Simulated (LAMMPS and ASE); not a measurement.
Interatomic potentials scored against PBE on 6 thermal frames of Ru (hcp), 64 atoms, from CHGNet MD at 1300 K and 0 GPa (started from the crystal; by its diffusion the run was solid).

Reference: DFT, PBE, plane waves, the unnamed code's default PAW set, run with the unnamed code at one k-point, whose own sampling error enters the misses (most for metals); rms force 1.50 eV/Å, static pressure -2.1 GPa, which carries the basis error of a finite cutoff. Potentials ran in LAMMPS and ASE. The frames were drawn by MD with CHGNet 0.3.0, so they lie where that potential goes, which can favour it. The MPtrj networks were trained on PBE and PBE+U, and their training set holds relaxations of crystals, many of these compositions among them. Potentials trained on another functional, or fitted to measurement, also carry the gap between that and the reference.

- fitted Lennard-Jones: Lennard-Jones 12-6 pair potential, with sigma and epsilon fitted to these very forces
- CHGNet r2SCAN: CHGNet transfer-learned on r2SCAN data
- SevenNet-0: SevenNet-0, trained on MPtrj
- CHGNet 0.3.0: CHGNet 0.3.0, trained on MPtrj (PBE and PBE+U)
- SevenNet-l3i5: SevenNet-l3i5, trained on MPtrj

```tsv
potential	force RMSE (eV/Å)	RMSE over rms force	force correlation	relative energy RMSE (meV/atom)	static pressure miss (GPa)
SevenNet-l3i5	0.51	0.34	0.95	8.5	+2.4
fitted Lennard-Jones	0.60	0.40	0.92	8.6	+11.7
CHGNet 0.3.0	0.73	0.49	0.94	13	+0.6
SevenNet-0	0.74	0.49	0.89	11	-1.0
CHGNet r2SCAN	1.0	0.69	0.92	18	-8.9
```
